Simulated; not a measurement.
Antifluorite Li2S, relaxed (plane waves) with several semilocal functionals. Each gives its own volume and its own elastic constant C11:

```tsv
level	V0 (Å³/atom)	elastic constant C11 (GPa)	ln V0	ln C11
LDA	14.377	92.43	2.6656	4.5265
PBEsol	15.070	85.84	2.7127	4.4525
PBE	15.478	84.22	2.7394	4.4334
```

Problem. Fit a straight line to ln C11 against ln V0. What does it predict for r²SCAN, whose volume is 15.354 Å³/atom?

Solution. With x = ln V0 and y = ln C11: means 2.70590 and 4.47080; Σ(Δx Δy) = -0.003622, Σ(Δx²) = 0.002793, so the slope is -1.30. At x = 2.7314 the line gives y = 4.47080 + (-1.30) × (2.7314 − 2.70590) = 4.4377, or 84.58 GPa. The run with r²SCAN gives 88.19 GPa, +4.3 % from the line. The rows used scatter about it by up to 0.9 %, while the largest value lies 10 % above the smallest.

The program's density-functional and Hartree–Fock values are scalar-relativistic unless marked +SOC, with PAW data made under PBE.

The program is an electronic-structure code.
